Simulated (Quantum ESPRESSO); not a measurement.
```
CELL_PARAMETERS angstrom
     -2.76548     0.00000     2.76548
      0.00000     2.76548     2.76548
     -2.76548     2.76548     0.00000
ATOMIC_POSITIONS crystal
  Mn 0.25000 0.25000 0.25000
  Mn 0.75000 0.75000 0.75000
  Mn 0.50000 0.50000 0.50000
  Si 0.00000 0.00000 0.00000
```
Moments meant for the start (each program seeds them in its own way; μB, in the order of the atoms Mn Mn Mn Si): 4.0 4.0 4.0 0.0.

Computed with LDA (PZ), GBRV 1.5 ultrasoft (LDA) pseudopotentials (plane waves; Quantum ESPRESSO).

The set-up and first iterations of a Quantum ESPRESSO log for Mn₃Si (Fm-3m, 4 atoms in the cell):

```
     G-vector sticks info
     --------------------
     sticks:   dense  smooth     PW     G-vecs:    dense   smooth      PW
     Sum        1507     745    235                38517    13635    2277

     bravais-lattice index     =            2
     lattice parameter (alat)  =      10.4520  a.u.
     unit-cell volume          =     285.4560 (a.u.)^3
     number of atoms/cell      =            4
     number of atomic types    =            2
     number of electrons       =        49.00
     number of Kohn-Sham states=           30
     kinetic-energy cutoff     =      50.0000  Ry
     charge density cutoff     =     400.0000  Ry
     scf convergence threshold =      1.0E-10
     mixing beta               =       0.3000
     number of iterations used =            8  plain     mixing
     Exchange-correlation= SLA  PZ   NOGX NOGC
                           (   1   1   0   0   0   0   0)

     crystal axes: (cart. coord. in units of alat)
   [... lines left out ...]

     atomic species   valence    mass     pseudopotential
     Mn               15.00    54.93800     Mn( 1.00)
     Si                4.00    28.08500     Si( 1.00)

     Starting magnetic structure
     atomic species   magnetization
     Mn              0.267
     Si              0.000

     48 Sym. Ops., with inversion, found

   Cartesian axes

     site n.     atom                  positions (alat units)
         1        Mn     tau(   1) = (  -0.2500000   0.2500000   0.2500000  )
         2        Mn     tau(   2) = (  -0.7500000   0.7500000   0.7500000  )
         3        Mn     tau(   3) = (  -0.5000000   0.5000000   0.5000000  )
         4        Si     tau(   4) = (   0.0000000   0.0000000   0.0000000  )

     number of k points=    20  Fermi-Dirac smearing, width (Ry)=  0.0073
                       cart. coord. in units 2pi/alat
        k(    1) = (   0.0000000   0.0000000   0.0000000), wk =   0.0029155
        k(    2) = (  -0.1428571   0.1428571  -0.1428571), wk =   0.0233236
        k(    3) = (  -0.2857143   0.2857143  -0.2857143), wk =   0.0233236
   [... 17 lines left out ...]

     Dense  grid:    38517 G-vectors     FFT dimensions: (  48,  48,  48)

     Smooth grid:    13635 G-vectors     FFT dimensions: (  36,  36,  36)

     Initial potential from superposition of free atoms

     starting charge      47.4992, renormalised to      49.0000
     Self-consistent Calculation

     iteration #  1     ecut=    50.00 Ry     beta= 0.30

     total energy              =    -642.41017204 Ry
     estimated scf accuracy    <       4.09943574 Ry

     total magnetization       =     4.51 Bohr mag/cell
     absolute magnetization    =     4.77 Bohr mag/cell

     iteration #  2     ecut=    50.00 Ry     beta= 0.30

     total energy              =    -643.02177556 Ry
     estimated scf accuracy    <       0.55764008 Ry

     total magnetization       =     6.02 Bohr mag/cell
     absolute magnetization    =     6.25 Bohr mag/cell

     iteration #  3     ecut=    50.00 Ry     beta= 0.30

     total energy              =    -643.01216383 Ry
     estimated scf accuracy    <       3.23934121 Ry

     total magnetization       =     6.42 Bohr mag/cell
     absolute magnetization    =     6.53 Bohr mag/cell
```

**Question.** Will this run converge, and how will it end?

**Answer.** The run converged in 35 iterations. Convergence of the loop says nothing yet on basis, mesh or lower states. It ends on: free energy E − TS -8752.8987 eV; Fermi level (on the code's own zero) 18.85 eV; pressure -5.35 GPa; size of the cell's spin moment 1.39 μB; site moments (μB, in the program's spheres or projections) Mn -0.19, Mn -0.19, Mn 1.70, Si 0.02. The log goes on:

```
   [... 30 blocks of this kind left out ...]

     iteration # 34     ecut=    50.00 Ry     beta= 0.30

     total energy              =    -643.32618988 Ry
     estimated scf accuracy    <          3.9E-10 Ry

     total magnetization       =     1.39 Bohr mag/cell
     absolute magnetization    =     2.23 Bohr mag/cell

     iteration # 35     ecut=    50.00 Ry     beta= 0.30

     Magnetic moment per site  (integrated on atomic sphere of radius R)
     atom   1 (R=0.179)  charge= 13.3248  magn= -0.1917
     atom   2 (R=0.179)  charge= 13.3248  magn= -0.1917
     atom   3 (R=0.179)  charge= 13.2458  magn=  1.7029
     atom   4 (R=0.179)  charge=  2.0653  magn=  0.0166
     End of self-consistent calculation

     the Fermi energy is    18.8491 ev

!    total energy              =    -643.32618988 Ry
     estimated scf accuracy    <          4.7E-11 Ry
     smearing contrib. (-TS)   =      -0.01096582 Ry
     internal energy E=F+TS    =    -643.31522406 Ry

     total magnetization       =     1.39 Bohr mag/cell
     absolute magnetization    =     2.23 Bohr mag/cell

     convergence has been achieved in  35 iterations

     Forces acting on atoms (cartesian axes, Ry/au):

     atom    1 type  1   force =     0.00000000    0.00000000    0.00000000
   [... zero for the other atoms too ...]

     Total force =     0.000000     Total SCF correction =     0.000000

          total   stress  (Ry/bohr**3)                   (kbar)     P=      -53.51
  -0.00036375  -0.00000000  -0.00000000          -53.51       -0.00       -0.00
  -0.00000000  -0.00036375   0.00000000           -0.00      -53.51        0.00
  -0.00000000   0.00000000  -0.00036375           -0.00        0.00      -53.51

   JOB DONE.
```

For comparison: a first run was changed to give this one (lattice scaled by 0.98), and from it to this one the free energy drops by 48.4 meV/atom, the pressure goes from -17.71 to -5.35 GPa and the size of the net moment goes from 0.31 to 0.35 μB/atom.

The starting cell comes from a database of computed structures (which also holds hypothetical and non-ambient phases and stackings), without a prior relaxation at this level. For this run, on top of that: lattice scaled by 0.98. The three Mn atoms started with parallel moments and ended in a ferrimagnetic order, two small moments against a larger one. Orders that need a larger cell or non-collinear spins can't appear in this run. With a pressure of about -5 GPa the cell is away from its equilibrium volume at this level.

The run was DFT, LDA (PZ), plane waves, GBRV 1.5 ultrasoft (LDA) pseudopotentials. Main settings of its input:

```
setting                                                       value
-----------  ------------------------------------------------------
ecutwfc                                                       50 Ry
ecutrho                                                      400 Ry
occupations                                                smearing
smearing                                                         fd
degauss                                                0.0073499 Ry
nspin                                                             2
potentials   {Mn: mn_lda_v1.5.uspp.F.UPF, Si: si_lda_v1.uspp.F.UPF}
K_POINTS                                      automatic 7 7 7 0 0 0
conv_thr                                                   1e-10 Ry
mixing_beta                                                     0.3
```
